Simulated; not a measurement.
A periodic model of amorphous Si$_{30}$N$_{44}$Ti$_{3}$: The frame is taken from the quench, at a set temperature of 300 K (mean kinetic temperature of the stretch 343 K), run with the CHGNet potential and a short-range wall. N atoms were pushed apart under 1.9 Å during the dynamics, to hinder bonds among them. The volume is set by the preparation, not predicted. It is a model cell: composition and starting density were chosen by hand, and all elements were melted together. The stretch lasted under a few ps.

```
Ti3N44Si30
1.0
    9.55219     0.00000     0.00000
    0.00000     9.55219     0.00000
    0.00000     0.00000     9.55219
Si N Ti
30 44 3
Direct
  0.48699   0.63869   0.91892
  0.09099   0.30427   0.74892
  0.67954   0.36124   0.86928
  0.96386   0.85244   0.97049
  0.76965   0.70575   0.37441
  0.21440   0.99405   0.87077
  0.96732   0.48728   0.98226
  0.25527   0.23728   0.21485
  0.15153   0.87804   0.17328
  0.97380   0.02242   0.69445
  0.72109   0.07470   0.05665
  0.05073   0.56198   0.30876
  0.86703   0.02018   0.31327
  0.93047   0.69975   0.76053
  0.15565   0.81603   0.61288
  0.40719   0.80925   0.66615
  0.44739   0.19063   0.97588
  0.67094   0.82153   0.10762
  0.09169   0.08636   0.41151
  0.51535   0.52061   0.39044
  0.67861   0.99344   0.54253
  0.42534   0.38771   0.69967
  0.94924   0.26384   0.21864
  0.99766   0.52962   0.55436
  0.63590   0.68729   0.63036
  0.26403   0.42547   0.97130
  0.31888   0.58599   0.15282
  0.33180   0.75955   0.34491
  0.25867   0.34997   0.48533
  0.43998   0.95801   0.09520
  0.13838   0.47893   0.44291
  0.73694   0.68777   0.20009
  0.41810   0.17301   0.16128
  0.39448   0.33562   0.87875
  0.81252   0.08570   0.64231
  0.62739   0.15302   0.45845
  0.08669   0.12052   0.80293
  0.37589   0.03304   0.94092
  0.94718   0.87651   0.79798
  0.60240   0.50519   0.97652
  0.91982   0.61398   0.41225
  0.61275   0.35632   0.70233
  0.30248   0.76694   0.51792
  0.81761   0.91942   0.04418
  0.56922   0.87455   0.62655
  0.41426   0.42931   0.50607
  0.09490   0.19049   0.15063
  0.52334   0.79771   0.00863
  0.42443   0.63019   0.28278
  0.61916   0.39948   0.28705
  0.63169   0.18797   0.93640
  0.16568   0.68551   0.23408
  0.26501   0.86550   0.75238
  0.24652   0.19201   0.39501
  0.78869   0.64140   0.68651
  0.07148   0.66869   0.65055
  0.27176   0.40846   0.14296
  0.03740   0.95608   0.28457
  0.59796   0.99203   0.16623
  0.93548   0.18549   0.40199
  0.63100   0.64047   0.46096
  0.80060   0.15999   0.19485
  0.31649   0.59475   0.97231
  0.13537   0.89650   0.00085
  0.94724   0.37890   0.64524
  0.47732   0.63965   0.73649
  0.96004   0.44814   0.18347
  0.95671   0.66553   0.93783
  0.31771   0.90209   0.23430
  0.10050   0.40385   0.89952
  0.07715   0.97708   0.55264
  0.77796   0.89330   0.40684
  0.82462   0.38805   0.96229
  0.24624   0.33185   0.66440
  0.77029   0.26879   0.58863
  0.60067   0.20748   0.27565
  0.73352   0.49415   0.12339
```

Computed with PBE, scalar-relativistic without spin-orbit coupling (plane waves to 420 eV, PAW). Sampling: the zone centre alone; Fermi-Dirac width 0.02 eV; no spin polarisation.

### Question
What static pressure (without the ions' kinetic part) does the frame have on this sampling and cutoff?

### Answer
2.81 GPa

### Question
Predict the force on each atom.

### Answer

```json
[
 {"atom": "Si1", "Fx": "-0.20", "Fy": "0.08", "Fz": "0.97"},
 {"atom": "Si2", "Fx": "0.06", "Fy": "-0.38", "Fz": "0.63"},
 {"atom": "Si3", "Fx": "-2.10", "Fy": "0.32", "Fz": "1.72"},
 {"atom": "Si4", "Fx": "0.11", "Fy": "-1.84", "Fz": "-1.58"},
 {"atom": "Si5", "Fx": "1.19", "Fy": "1.20", "Fz": "0.00"},
 {"atom": "Si6", "Fx": "0.11", "Fy": "0.15", "Fz": "-0.53"},
 {"atom": "Si7", "Fx": "0.84", "Fy": "-0.26", "Fz": "0.79"},
 {"atom": "Si8", "Fx": "-1.49", "Fy": "-0.18", "Fz": "-0.88"},
 {"atom": "Si9", "Fx": "-0.02", "Fy": "-0.64", "Fz": "1.99"},
 {"atom": "Si10", "Fx": "0.07", "Fy": "-0.37", "Fz": "1.05"},
 {"atom": "Si11", "Fx": "0.06", "Fy": "0.98", "Fz": "-1.69"},
 {"atom": "Si12", "Fx": "0.63", "Fy": "-1.61", "Fz": "-1.54"},
 {"atom": "Si13", "Fx": "1.04", "Fy": "0.37", "Fz": "0.39"},
 {"atom": "Si14", "Fx": "0.18", "Fy": "1.08", "Fz": "0.39"},
 {"atom": "Si15", "Fx": "0.42", "Fy": "1.48", "Fz": "-0.63"},
 {"atom": "Si16", "Fx": "0.08", "Fy": "-1.03", "Fz": "-0.17"},
 {"atom": "Si17", "Fx": "1.41", "Fy": "1.76", "Fz": "-0.69"},
 {"atom": "Si18", "Fx": "0.32", "Fy": "0.64", "Fz": "-0.44"},
 {"atom": "Si19", "Fx": "1.02", "Fy": "0.44", "Fz": "-0.65"},
 {"atom": "Si20", "Fx": "2.09", "Fy": "-1.74", "Fz": "-0.08"},
 {"atom": "Si21", "Fx": "0.56", "Fy": "0.46", "Fz": "-1.03"},
 {"atom": "Si22", "Fx": "-0.01", "Fy": "-0.27", "Fz": "-1.35"},
 {"atom": "Si23", "Fx": "2.93", "Fy": "-0.31", "Fz": "0.24"},
 {"atom": "Si24", "Fx": "1.11", "Fy": "0.37", "Fz": "0.42"},
 {"atom": "Si25", "Fx": "-0.73", "Fy": "0.22", "Fz": "1.98"},
 {"atom": "Si26", "Fx": "-0.25", "Fy": "-1.10", "Fz": "-3.14"},
 {"atom": "Si27", "Fx": "-2.97", "Fy": "-1.63", "Fz": "-0.83"},
 {"atom": "Si28", "Fx": "-2.90", "Fy": "1.60", "Fz": "0.82"},
 {"atom": "Si29", "Fx": "-1.43", "Fy": "0.36", "Fz": "0.90"},
 {"atom": "Si30", "Fx": "-2.38", "Fy": "-1.30", "Fz": "0.86"},
 {"atom": "N31", "Fx": "-1.01", "Fy": "-0.40", "Fz": "-1.18"},
 {"atom": "N32", "Fx": "0.06", "Fy": "-0.57", "Fz": "-0.56"},
 {"atom": "N33", "Fx": "-0.09", "Fy": "0.53", "Fz": "-1.06"},
 {"atom": "N34", "Fx": "-0.58", "Fy": "-0.51", "Fz": "1.25"},
 {"atom": "N35", "Fx": "-0.81", "Fy": "-0.22", "Fz": "0.68"},
 {"atom": "N36", "Fx": "0.33", "Fy": "-1.20", "Fz": "0.97"},
 {"atom": "N37", "Fx": "-0.19", "Fy": "0.53", "Fz": "-0.53"},
 {"atom": "N38", "Fx": "-0.90", "Fy": "0.17", "Fz": "-0.28"},
 {"atom": "N39", "Fx": "-0.05", "Fy": "1.21", "Fz": "-2.57"},
 {"atom": "N40", "Fx": "-0.29", "Fy": "0.70", "Fz": "-0.88"},
 {"atom": "N41", "Fx": "-1.47", "Fy": "0.58", "Fz": "0.44"},
 {"atom": "N42", "Fx": "0.47", "Fy": "-0.21", "Fz": "-0.45"},
 {"atom": "N43", "Fx": "1.02", "Fy": "0.57", "Fz": "-0.94"},
 {"atom": "N44", "Fx": "-0.79", "Fy": "0.18", "Fz": "0.46"},
 {"atom": "N45", "Fx": "0.96", "Fy": "-0.35", "Fz": "-0.01"},
 {"atom": "N46", "Fx": "2.14", "Fy": "0.45", "Fz": "0.22"},
 {"atom": "N47", "Fx": "0.62", "Fy": "0.47", "Fz": "0.25"},
 {"atom": "N48", "Fx": "-0.01", "Fy": "-0.81", "Fz": "0.13"},
 {"atom": "N49", "Fx": "1.86", "Fy": "-1.03", "Fz": "-0.58"},
 {"atom": "N50", "Fx": "0.18", "Fy": "1.63", "Fz": "-0.59"},
 {"atom": "N51", "Fx": "0.02", "Fy": "-0.70", "Fz": "1.87"},
 {"atom": "N52", "Fx": "0.50", "Fy": "0.83", "Fz": "-0.60"},
 {"atom": "N53", "Fx": "-0.71", "Fy": "1.12", "Fz": "-0.01"},
 {"atom": "N54", "Fx": "-0.43", "Fy": "0.52", "Fz": "-0.01"},
 {"atom": "N55", "Fx": "0.29", "Fy": "-0.20", "Fz": "0.30"},
 {"atom": "N56", "Fx": "-1.78", "Fy": "-1.58", "Fz": "0.69"},
 {"atom": "N57", "Fx": "0.60", "Fy": "0.76", "Fz": "3.28"},
 {"atom": "N58", "Fx": "-0.61", "Fy": "-0.23", "Fz": "0.04"},
 {"atom": "N59", "Fx": "1.39", "Fy": "-1.15", "Fz": "-0.17"},
 {"atom": "N60", "Fx": "0.23", "Fy": "-0.44", "Fz": "-0.42"},
 {"atom": "N61", "Fx": "-1.50", "Fy": "-0.86", "Fz": "0.35"},
 {"atom": "N62", "Fx": "-0.61", "Fy": "-0.34", "Fz": "-1.00"},
 {"atom": "N63", "Fx": "1.35", "Fy": "2.41", "Fz": "0.60"},
 {"atom": "N64", "Fx": "-1.49", "Fy": "0.09", "Fz": "1.17"},
 {"atom": "N65", "Fx": "0.09", "Fy": "-1.15", "Fz": "0.60"},
 {"atom": "N66", "Fx": "0.82", "Fy": "0.98", "Fz": "-1.37"},
 {"atom": "N67", "Fx": "-0.33", "Fy": "1.37", "Fz": "-1.17"},
 {"atom": "N68", "Fx": "-0.21", "Fy": "-1.01", "Fz": "1.75"},
 {"atom": "N69", "Fx": "2.06", "Fy": "0.46", "Fz": "-1.29"},
 {"atom": "N70", "Fx": "0.83", "Fy": "0.29", "Fz": "0.02"},
 {"atom": "N71", "Fx": "0.09", "Fy": "-1.44", "Fz": "1.26"},
 {"atom": "N72", "Fx": "-1.14", "Fy": "0.64", "Fz": "0.92"},
 {"atom": "N73", "Fx": "1.15", "Fy": "-0.23", "Fz": "-0.05"},
 {"atom": "N74", "Fx": "0.56", "Fy": "-0.07", "Fz": "-0.61"},
 {"atom": "Ti75", "Fx": "0.33", "Fy": "-0.30", "Fz": "-1.27"},
 {"atom": "Ti76", "Fx": "-0.90", "Fy": "-0.31", "Fz": "0.91"},
 {"atom": "Ti77", "Fx": "-1.81", "Fy": "0.03", "Fz": "1.52"}
]
```
(forces in eV/Å)
